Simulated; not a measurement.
## Input and output of a self-consistent single point for CaO (Fm-3m, 2 atoms in the cell) (unnamed code)

Computed with PBE, PAW files (plane waves; the unnamed code).

This input was run:

Unnamed-code input:
```yaml
crystal:
  lattice:
    - [0.00000000, 2.35428200, 2.35428200]
    - [2.35428200, 0.00000000, 2.35428200]
    - [2.35428200, 2.35428200, 0.00000000]
  atoms:
    - { symbol: Ca, position: [0.00000000, 0.00000000, 0.00000000] }
    - { symbol: O, position: [0.50000000, 0.50000000, 0.50000000] }
basis:
  ecutwfc: 420.0 eV
kpoints:
  mp_grid: { grid: [12, 12, 12] }
hamiltonian:
  xc: pbe
  pseudopotentials: { paw: { folder: ./paw }, kind: paw }
scf:
  occupations: { method: fermi_dirac, width: 0.02 eV }
output:
  forces: true
  eigenvalues: true
  stress: true
```

Output (repeated stretches shortened):

```
WARN dft: RAYON_NUM_THREADS=1 ignored (pool sized by the plan → 1); use --threads N
Pseudopotentials: kind: paw
Pseudopotential: Ca, paw, valence charge 10
Pseudopotential: O, paw, valence charge 6
Crystal: 2 atoms, lattice volume = 26.098 Å³
Basis set: ecut = 420 eV, 531 PW (Γ), exchange–correlation on 48×48×48 points (8 copies of the dense FFT grid, shifted against one another)
Bands: 12, of which v1, the nominal top of the filled ones, is band 8 counted from 1 (7 counted from 0)
Symmetry: 48 space group operations
Space group: Fm-3m (ITA 225), of the structure as read, at distance tolerance 3.0e-5 Å
k-points: 72 of 1728
Initial density: superposition of atomic densities (chi_scale 0.1, normalization cell, long waves kept (reshape's long-wave potential 0.00 eV rms))
Initial wavefunctions: pseudopotential atomic-orbital guess
Eigensolver: davidson
Functional: x = pbe(κ = 0.804, μ = 0.2195149727645171), c = pbe(β = 0.06672455060314922)
SCF iter   1: F=—  HF=-2388.205773 eV  |F-HF|=—  |Δ(HF+E_count)|=         —  Δρ=9.83e-2  dr2=2.31e0  ethr=3.10e-3  ⟨swp⟩=6.9  Hψ=6136  notcnv=0
all-band conjugate gradients solve this SCF's bands
preconditioner: auto → none
SCF iter   2: F=—  HF=-2387.634522 eV  |F-HF|=—  |Δ(HF+E_count)|=   5.71e-1  Δρ=2.18e-2  dr2=1.18e-1  ethr=3.10e-3  ⟨swp⟩=2.7  Hψ=2367  notcnv=0
SCF iter   3: F=—  HF=-2387.654496 eV  |F-HF|=—  |Δ(HF+E_count)|=   2.00e-2  Δρ=1.05e-2  dr2=2.41e-2  ethr=7.37e-4  ⟨swp⟩=2.0  Hψ=1132  notcnv=0
SCF iter   4: F=—  HF=-2387.670328 eV  |F-HF|=—  |Δ(HF+E_count)|=   1.58e-2  Δρ=8.76e-4  dr2=2.20e-4  ethr=1.50e-4  ⟨swp⟩=2.1  Hψ=1375  notcnv=0
SCF iter   5: F=—  HF=-2387.670439 eV  |F-HF|=—  |Δ(HF+E_count)|=   1.11e-4  Δρ=1.78e-4  dr2=3.30e-6  ethr=1.37e-6  ⟨swp⟩=2.9  Hψ=1494  notcnv=0
SCF iter   6: F=—  HF=-2387.670446 eV  |F-HF|=—  |Δ(HF+E_count)|=   6.93e-6  Δρ=1.44e-5  dr2=2.15e-8  ethr=6.25e-10  ⟨swp⟩=4.0  Hψ=5030  notcnv=0
SCF iter   7: F=-2387.670446 eV  HF=-2387.670446 eV  |F-HF|=1.52e-10  |Δ(HF+E_count)|=   4.75e-9  Δρ=1.51e-6  dr2=3.80e-10  ethr=1.34e-10  ⟨swp⟩=1.2  Hψ=2622  notcnv=0
SCF 1 converged in 7 iterations: F = -2387.670446 eV  dr2 = 3.80e-10
SCF converged after 7 iterations
Free energy (F): -2387.670446 eV
Harris-Foulkes:  -2387.670446 eV  (|F-HF|=1.52e-10)
Internal energy: -2387.670446 eV  (E = F + TS)
E sigma→0 (E₀):  -2387.670446 eV
Fermi energy:    10.223530 eV
--- Per-component energies (eV) ---
  E_band       = -88.028738
  E_kinetic    = 427.789969
  E_local      = -859.597159  (includes V_loc(G=0)·N_el)
  E_nonlocal   = 142.768133
  E_hartree    = 285.207011
  E_xc         = -202.382078
  E_vxc        = -254.001026  (∫ρ·V_xc dr)
  E_paw        = -1028.049711  (= ΣΔE_a)
  E_vpaw       = -115.403541  (= ΣTr[D̂ρ^β])
  E_aug_tail   = 0.000765  (compensation charges beyond the density's cutoff)
  E_ewald      = -1153.407376
  E_smearing   = -0.000000  (= −TS)
  E_closure    = -0.000000  (closes the sum)
  Σ components = -2387.670446   (vs F -2387.670446, Δ=0.00e0)
--- Forces (eV/Å), atoms counted from 1 ---
  atom   1  Ca    -0.00000000     0.00000000    -0.00000000
  atom   2  O      0.00000000     0.00000000    -0.00000000
  max |Σ_I F_I| component: 1.70e-29 eV/Å
--- Stress (GPa, compression-positive) ---
        9.570064       0.000000       0.000000
       -0.000000       9.570064       0.000000
       -0.000000       0.000000       9.570064
  P = ⅓ Tr σ = 9.5701 GPa (95.701 kbar)
  The stress holds the Pulay correction. Without it, at fixed plane waves, as pw.x and ABINIT print it: P = 9.3291 GPa
--- Band table (eV; the first three rows and the last of 72) ---
  k-point 0: bands = ["-28.9898", "-9.7022", "-9.7022", "-9.7022", "-7.2270", "8.4069", "8.4069", "8.4069", "13.6607", "14.7923", "14.7923", "14.7923"]
  k-point 1: bands = ["-28.9809", "-9.8412", "-9.7064", "-9.7064", "-7.0854", "8.1421", "8.2977", "8.2977", "13.9908", "14.7667", "14.9206", "14.9206"]
  k-point 2: bands = ["-28.9565", "-10.1645", "-9.7178", "-9.7178", "-6.7546", "7.5191", "8.0193", "8.0193", "14.6775", "14.8882", "15.2845", "15.2845"]
  k-point 71: bands = ["-28.8136", "-10.2657", "-10.2141", "-10.2141", "-6.4820", "7.0284", "7.3547", "7.3547", "14.9170", "14.9170", "17.2334", "18.3683"]
```

The run converged in 7 iterations.

The starting cell comes from a database of computed structures (which also holds hypothetical and non-ambient phases and stackings), without a prior relaxation at this level. Its lattice was rescaled by a random factor within 2.5 % of one. With a pressure of about 10 GPa the cell is away from its equilibrium volume at this level. The unnamed code's pressure includes its estimate of the finite-basis (Pulay) stress.
